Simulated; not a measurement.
## A computed series for hypothetical CdI2 type PbO2: element substitutions

The parent structure is PbO$_{2}$ in the CdI2 type structure (space group P-3m1, No. 164; a = 3.372 Å, c = 4.361 Å; a hypothetical phase, not in the database extracts checked; layered, stacked along the Cartesian z axis).

Each row replaces one element on all its sites; cell and atoms are relaxed.

Calculations: r2SCAN+rVV10 (plane waves to 500 eV, PAW, no SOC).

**Question.** Only one of these has no band gap. Which?
A) Pb → Si
B) Pb → Sn
C) Pb → Bi

**Answer.** C, Pb → Bi. Computed: Pb → Si: 7.21 eV; Pb → Bi: zero; Pb → Sn: 2.52 eV

Spin-orbit coupling, missing from the scalar runs, can matter with Pb. Stability against distortions was not tested. As relaxed here, SiO2, BiO2 and SnO2 are hypothetical phases, not in the database extracts checked. The final runs are not spin-polarised. An odd electron count without spin: BiO2. SiO2 changed shape markedly on relaxing (its c axis lengthened), but kept the parent's space group and six-fold coordination of the cation.

The program is a first-principles code.
